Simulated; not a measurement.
# The (115) surface of silicon (in the relaxation 1 C–Si bonds formed), 2 pairs of surface atoms bonded, C on one of 6 atoms under the surface, H on every dangling bond (bottom of the slab: built like the top, H on every dangling bond, free)

Calculation: PBE (plane waves to 420 eV, PAW).

Set-up: 60 atoms, 15.2 Å thick at the start with caps and adatoms; mesh 4x3x1; 0.025 eV smearing; dipole correction on; 8 atoms held, the rest relaxed; no symmetry held; no spin, no spin-orbit, no U. In PBE it lies 0.56 eV a 1x1 cell over the lowest computed structure of the same composition (2 pairs of surface atoms bonded, C on one of 6 surface atoms, H on every dangling bond).

```
Item                                                               Value
-----------------------------------------------  -----------------------
gap of the slab on its k-mesh                                    1.03 eV
highest filled level below the top vacuum level                  5.00 eV
energy released by relaxation                                    3.97 eV
cost                                             roughly 30 core-minutes
```
